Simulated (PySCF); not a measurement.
PySCF 2.14.0, WB97X/def2-svp, df: Sc(OH)(Me)2 ([CH3][Sc]([CH3])[OH]), 11 atoms. The geometry is a generated start, not checked to be a minimum at this level.

```json
{
  "task": "energy",
  "method": "wb97x",
  "basis": "def2-svp",
  "two_electron_scheme": "density fitting",
  "mol.max_memory": "3000 MB",
  "mf.max_cycle": "100",
  "mf.init_guess": "minao (default)",
  "mf.DIIS": "CDIIS (default)",
  "mf.diis_space": "8 (default)",
  "mf.conv_tol": "1e-09 (default)",
  "mf.grids.level": "3 (default)",
  "basis_functions": "108",
  "grid_points": "131616"
}
```

```xyz
11

Sc     0.0635    -0.0421     0.0062
O      1.7968    -0.4026    -0.4946
H      2.6556    -0.4393    -0.9156
C     -0.2764    -1.0821     2.0643
H     -0.6942    -2.1035     1.9945
H     -0.9148    -0.5739     2.8051
H      0.6959    -1.2189     2.5710
C     -0.7504     1.2800    -1.7389
H     -1.7344     1.7562    -1.6577
H     -0.7934     0.7166    -2.6883
H     -0.0482     2.1096    -1.9458
```

Charge 0 and multiplicity 1 are set for this test and not shown to be the ground state.

One run each on 2 threads, 1 BLAS thread. Values of level_shift (Hartree) tried: 0 (default), 0.1, 0.3, 1.

### Question
How does the count of Fock builds change with level_shift (Hartree), and where is it least?

### Answer
Fewest Fock builds, within one of each other: 0 (default) with 14, 0.1 with 15. The count rises to 36 at 1. All converge to one solution.

```
level_shift (Hartree)  Fock builds            end
---------------------  -----------  -------------
0 (default)                     14  same solution
0.1                             15  same solution
0.3                             19  same solution
1                               36  same solution
```
